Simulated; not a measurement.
MgCl₂ (R-3m, No. 166), treated with PBE-D3(BJ) (PAW).

Settings: plane-wave cutoff 500 eV, 12×12×12 k mesh, Fermi–Dirac smearing 0.05 eV, scalar-relativistic PAW data made under PBE.

Cell (relaxed at this level):

```xyz
3
Lattice="1.8118 1.0460 5.8722 -1.8118 1.0460 5.8722 0.0000 -2.0921 5.8722" Properties=species:S:1:pos:R:3 pbc="T T T"
Mg     0.0000     0.0000     0.0000
Cl     0.0000     0.0000     4.4965
Cl     0.0000     0.0000    13.1200
```

### Question
Estimate the band gap that the calculation returns.

### Answer

* **band gap**: 5.57 eV (on the SCF k mesh)

Measured, for comparison: band gap 7.5 eV (temperature not stated, no zero-point or thermal correction; as tabulated in Aguado et al. (1999), arXiv:cond-mat/9901145). Computed (rounded) less measured: band gap -1.93 eV.

Note: the relaxation could not lower the start's symmetry, so the cell can be a saddle point above a distorted one.

Computed values are for the static lattice.

Computing time: about 100 core-seconds (a rough figure).
